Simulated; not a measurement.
V_Mo+Mg_Mo (bcc Mo host)

Level of theory: PBE, PAW (plane waves to 420 eV). Set-up: 54-site cell; 4×4×4 shifted k-points; start: the Mo site; Mo 2.74 Å away; not converged in cell size; the relaxation kept the symmetry of the starting site; relaxed from one start, so a lower configuration may exist.

Nearest neighbours after relaxation, in Å (each shell goes on with Mo atoms further out): of the emptied site: Mg 2.53, Mo 2.71, Mo 2.71, Mo 2.71; of the Mg atom: Mo 2.76, Mo 2.76, Mo 2.76, Mo 2.83, Mo 2.83, Mo 2.83.

Formation energies E_f are those of the neutral cell. Chemical conditions: host crystal and elements as references (Δμ(Mo) = 0.00 eV, Δμ(Mg) = 0.00 eV; Mg taken from its element, since no compound that bounds it was computed at this level; only phases computed here count, gases as isolated molecules at 0 K). Reference phases: Mg: hcp Mg, Mo: bcc Mo.

The name describes the start; the neighbours show where the atoms ended.

```
charge         moment (μB)  point group  largest move off a lattice site (Å)  E_f, host crystal and elements as references (eV)
------  ------------------  -----------  -----------------------------------  -------------------------------------------------
0       not spin-polarised          C3v                                 0.21                                               3.50
```

Point groups are those of the whole cell at tolerances of 0.03 and 0.1 Å ("near" where only the looser one holds); none is given for unsettled states.

All states together cost around 70 core-minutes (rough).
